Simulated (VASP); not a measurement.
# Lattice constant a of wurtzite semiconductors: LDA against PBE

VASP (plane waves, PAW); cells keep the symmetry of their structure type. Static lattice, each level at its own minimum.

Here x stands for PBE a and y for LDA less PBE.

```csv
solid,PBE a (Å),LDA less PBE (Å),cut-off (eV)
BN,2.556,-0.030,520
SiC,3.092,-0.033,520
GaN,3.220,-0.061,520
ZnO,3.288,-0.091,520
ZnS,3.850,-0.107,520
CdS,4.207,-0.119,520
MgTe,4.608,?,520
```

Fit y of the 6 rows that show it with a straight line. With u = x - 3.4, the rows have u = -0.8440, -0.3080, -0.1800, -0.1120, 0.4500, 0.8070. Means: u -0.031167, y -0.0735. About the means, the sum of products is -0.10127 and the sum of squares of u is 1.7001; the slope is their ratio. Least squares gives y = -0.0754 - 0.05957·u. Residuals (row less fit): -0.0049, 0.0241, 0.0037, -0.0223, -0.0048, 0.0045; standard error 0.0170 (degrees of freedom: 4). The slope is -0.0596 with a standard error of 0.013.

Predict the withheld y at x = 4.608 from the fit, and compare with the calculation.

u = 1.2080, so y = -0.0754 - 0.05957 × 1.2080 = -0.1474 Å. The calculation gives -0.100 Å, 0.0474 Å above the prediction (53.3 % of the range of y in the table). The row lies outside the fitted rows, so this is an extrapolation. From the scatter of the fitted rows alone, a prediction at this place has a standard error of 0.0244 Å, so the miss is 1.9 times that.

BN is here a metastable high-pressure form. SiC is here the rare 2H polytype. ZnS is here the high-temperature form. The rows are a random draw from the solids of this series computed here; series whose standard error about the line passes 12 to 30 % of the range of y, or with no trend, aren't shown in this form.
